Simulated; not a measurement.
## Effective masses and thermopower of AlAs (F-43m)

Given:

```
CELL_PARAMETERS angstrom
      0.00000     2.83888     2.83888
      2.83888     0.00000     2.83888
      2.83888     2.83888     0.00000
ATOMIC_POSITIONS crystal
  Al 0.00000 0.00000 0.00000
  As 0.75000 0.75000 0.75000
```

Calculation: r2SCAN with spin-orbit coupling, rigid bands (plane waves, PAW). Cell: cell and atoms relaxed with r2SCAN.

```
Quantity                                                                                                                                                      Result
---------------------------------------------------------------------------------------------------------------------------------------  ---------------------------
band gap                                                                                                                                                     1.72 eV
electron conductivity mass (300 K, dilute)                                                                                                                   0.33 mₑ
hole conductivity mass (300 K, dilute)                                                                                                                       0.59 mₑ
effective density of states N_c (300 K)                                                                                                                  1.7e19 cm⁻³
effective density of states N_v (300 K)                                                                                                                  2.4e19 cm⁻³
density-of-states mass, electrons                                                                                                                            0.77 mₑ
density-of-states mass, holes                                                                                                                                0.96 mₑ
Seebeck coefficient, n-type 1e19 cm⁻³, 300 K                                                                                                               -264 μV/K
best n-type power factor at 300 K for τ = 10 fs (best axis; densities from 1e16 to 1e21 cm⁻³ tried, whether or not they can be reached)  8.0 μW/(cm·K²) at 1e20 cm⁻³
Seebeck coefficient, p-type 1e19 cm⁻³, 300 K                                                                                                                304 μV/K
```

Rigid bands; masses and Seebeck coefficients take one relaxation time τ for all states and one kind of carrier; polarons and phonon drag are left out.
